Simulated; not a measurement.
Adsorption energy and surface dipole of N on the 1x1 (111) surface of fcc Au (the real clean face reconstructs), one in a 1x1 cell, started at the site 'hollow Au-Au-Au over Au at depth 4.8 Å', worked from the runs' numbers; total energies count from the potentials' own zero.

Level of theory: PBE (plane waves to 420 eV, PAW).

Model: 5-atom slab, 7.2 Å thick at the start under the adsorbate (thin: gaps and levels are the slab's own), 12x12x1 mesh, Fermi-Dirac 0.1 eV, dipole correction, 2 atoms held, the rest relaxed; held to the start's symmetry, so lower structures may exist; spin-polarised, no spin-orbit, no U, no dispersion correction. The starting moment vanished. At the end it is bonded to 3 Au. In PBE it is, or lies within 0.03 eV of, the lowest of the starts that converged.

```tsv
quantity	value
slab with the adsorbate	-52976.937 eV
clean slab, same cell and mesh	-52596.616 eV
reference, ½ N2(g)	-384.013 eV
area of the cell	7.48 Å²
change of the step from the bottom to the top vacuum level	1.197 eV
```

Q: What is the adsorption energy against this reference?

A: E(slab + adsorbate) − E(slab) − E(reference) = 3.69 eV, so in this state the adsorbate is less stable than in the reference, at a coverage of 13.36 a nm².

Q: What dipole does adsorption add to the slab along the outward normal (Helmholtz relation, ε₀ = 0.005526 e/(V·Å))?

A: p = −ε₀·A·ΔV = -0.050 e·Å = -0.24 D; its negative end points to the vacuum, which raises the vacuum level.
